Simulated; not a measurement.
Consider CdTe in the zinc blende structure (space group F-43m, No. 216; a = 6.490 Å).

One thing is altered: every Te is replaced by S, then cell and atoms are relaxed.

Levels (PAW, earlier PAW set): PBEsol (420 eV, without spin-orbit coupling); r2SCAN (500 eV, no spin-orbit coupling).

The geometry is relaxed with PBEsol.

```
Property                       Value
--------------------  --------------
PBEsol band gap              1.01 eV
PBEsol electron mass  0.11 mₑ (at Γ)
PBEsol pressure             0.00 GPa
```

What does r2SCAN give at this geometry for the band gap, electron mass and pressure?

The band gap increases by 0.59 eV (1.01 eV → 1.60 eV); the electron mass (principal values) changes from 0.11 mₑ (at Γ) to 0.15 mₑ (at Γ); the pressure goes from zero to 1.79 GPa.

Single points use the geometry relaxed with PBEsol. Their cutoffs differ, which shifts pressures a little. Effective masses come from finite differences of ±0.01 Å⁻¹. One number stands for values within 4 % of each other. Whether these cells are dynamically stable was not tested.
